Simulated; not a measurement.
## (Mg,Ti)O: MgTi$_{3}$O$_{4}$

A 16-atom cell of (Mg,Ti)O started in the rock salt structure, site fractions Mg 0.250, Ti 0.750, short-range order -0.11 in the first shell of the mixed sites (0 is random, a negative value favours unlike neighbours), space group C2/m at the end, an ordered arrangement that its symmetry holds.

The mixing enthalpy is taken against the end members in the rock salt type (which need not be the stable form of TiO), relaxed in the same cell and mesh, with TiO held in the symmetric form, which may not be a minimum.

The numbers are results of PBE (plane waves to 420 eV, PAW), not measurements. Spin–orbit coupling is left out; the runs are not spin-polarised. Its k-point mesh 5×5×5, Fermi–Dirac width 0.05 eV.

```
Property                                                                                                Value
----------------------------------------------------------  -------------------------------------------------
volume per atom                                                                                       9.80 Å³
O–Ti bonds                                                       2.180 Å on average, from 2.107 to 2.363 (36)
Mg–O bonds                                                       2.068 Å on average, from 2.022 to 2.150 (12)
mixing enthalpy per site of the mixed sublattice                                                       17 meV
departure of the mean lattice parameter from Vegard's line                                       under 0.15 %
```

```xyz
16
Lattice="-0.1407 4.2357 4.2599 4.2085 -0.0001 4.1222 4.3495 4.2360 -0.1381" Properties=species:S:1:pos:R:3 pbc="T T T"
Mg     0.0220     0.0000    -0.0498
Ti     2.3334     2.0872     0.0417
Mg     2.0822    -0.0001     2.1108
Ti     4.1203     2.1490     1.8816
Ti    -0.2289     2.0871     2.0192
Ti     2.2443     4.2356     2.1364
Ti     2.1927     2.1488     4.3016
Ti     4.0688     4.2358     4.0466
O      1.9904     2.0638     2.1403
O      4.4121     4.2361     1.8743
O      4.3225     2.0638     4.0429
O      6.4320     4.2360     4.0145
O      1.9010     4.2358     4.3087
O      4.3225     6.4078     4.0428
O      4.0897     4.2358     6.2908
O      6.1993     6.4077     6.2622
```
